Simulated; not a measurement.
A periodic model of liquid or glassy (it is in mid-quench) Ti24Si24: The frame is taken from the quench, at a set temperature of 1885 K (mean kinetic temperature of the ramp that ends there 2021 K), run with the CHGNet potential and a short-range wall. The volume is set by the preparation, not predicted. It is a model cell: composition and starting density were chosen by hand, and all elements were melted together. Levels lie close to the Fermi energy in this frame, and no moments were tried. The stretch lasted under a few ps.

```
TiSi
1.0
    9.18599     0.00000     0.00000
    0.00000     9.18599     0.00000
    0.00000     0.00000     9.18599
Ti Si
24 24
Direct
  0.89044   0.04966   0.70910
  0.90176   0.10283   0.07955
  0.20697   0.47200   0.22317
  0.47864   0.77430   0.13492
  0.16319   0.84835   0.13438
  0.59744   0.12851   0.27049
  0.52816   0.47005   0.22296
  0.84492   0.38261   0.87704
  0.51858   0.07064   0.63408
  0.90296   0.35626   0.21561
  0.78841   0.28306   0.54678
  0.04224   0.50036   0.52146
  0.41394   0.74806   0.63835
  0.04510   0.61236   0.00094
  0.59318   0.77190   0.39980
  0.80497   0.81781   0.19765
  0.97160   0.07961   0.33791
  0.65669   0.95229   0.94100
  0.87406   0.74040   0.48409
  0.07723   0.30679   0.72046
  0.11990   0.78463   0.74828
  0.49240   0.48213   0.91193
  0.34839   0.00382   0.35845
  0.42577   0.46111   0.51128
  0.36552   0.93403   0.83655
  0.30311   0.68583   0.93966
  0.14515   0.13533   0.16191
  0.08372   0.33715   0.99260
  0.92657   0.59969   0.77166
  0.72315   0.49633   0.40783
  0.36585   0.27792   0.05625
  0.38339   0.26744   0.33707
  0.63675   0.55930   0.66497
  0.69872   0.82995   0.69942
  0.66626   0.29332   0.05788
  0.26674   0.49562   0.74209
  0.32051   0.68495   0.34115
  0.14789   0.83221   0.45452
  0.75119   0.59798   0.99629
  0.12432   0.27465   0.43601
  0.32022   0.24186   0.77403
  0.39810   0.03507   0.07198
  0.93096   0.83846   0.96185
  0.73129   0.00954   0.45490
  0.12763   0.03337   0.93048
  0.67131   0.22478   0.80978
  0.16758   0.03056   0.62529
  0.02242   0.63940   0.27430
```

These are PBE, scalar-relativistic without spin-orbit coupling (plane waves to 420 eV, PAW) values and carry that method's errors. Sampling: one k-point at (1/4, 1/4, 1/4); Fermi-Dirac width 0.1 eV; no spin polarisation. One k-point is coarse where levels lie close to the Fermi energy, as here: forces can move by some tenths of an eV/Å on a denser mesh.

Problem. What static pressure (without the ions' kinetic part) does the frame have on this sampling and cutoff?

Solution. 1.12 GPa

Problem. Predict the force on each atom.

Solution. 
```tsv
atom	Fx	Fy	Fz
Ti1	0.06	-0.96	0.80
Ti2	-1.52	-0.22	-2.63
Ti3	1.95	-1.75	-1.24
Ti4	0.58	-0.18	-1.09
Ti5	-0.06	0.27	0.89
Ti6	0.80	-0.25	-1.51
Ti7	-0.21	0.41	-0.63
Ti8	0.91	0.55	0.13
Ti9	-0.28	-0.01	-0.01
Ti10	-0.14	1.07	0.50
Ti11	-0.06	-0.56	0.62
Ti12	-0.07	2.29	-0.11
Ti13	-0.75	-0.25	0.06
Ti14	-0.90	-1.93	0.91
Ti15	-0.58	-0.64	1.15
Ti16	-0.12	-0.24	0.17
Ti17	-1.04	-2.14	2.91
Ti18	-0.46	0.61	0.16
Ti19	0.33	0.62	1.53
Ti20	-1.28	-1.62	-0.43
Ti21	-0.10	0.20	0.22
Ti22	0.88	-0.28	-0.65
Ti23	-1.16	-2.07	0.48
Ti24	-0.03	0.33	0.51
Si25	-0.05	0.32	0.02
Si26	0.71	-0.44	-0.18
Si27	2.17	1.35	1.09
Si28	0.43	-0.25	0.95
Si29	-0.44	0.72	-3.13
Si30	0.14	1.62	0.13
Si31	0.28	1.49	0.03
Si32	-0.52	0.16	-0.07
Si33	1.26	0.31	-0.18
Si34	-0.06	0.06	-1.13
Si35	0.08	-0.44	0.42
Si36	-0.31	1.70	-0.02
Si37	1.68	0.20	0.75
Si38	-1.32	0.05	0.58
Si39	-1.17	1.21	1.64
Si40	0.69	-0.54	-0.75
Si41	2.14	-0.48	0.41
Si42	0.33	-0.94	0.92
Si43	-0.74	2.31	-1.51
Si44	1.30	-0.86	1.57
Si45	-0.46	0.04	-2.64
Si46	-2.07	-2.61	-1.48
Si47	0.73	1.11	-0.63
Si48	-1.55	0.65	0.49
```
(forces in eV/Å)
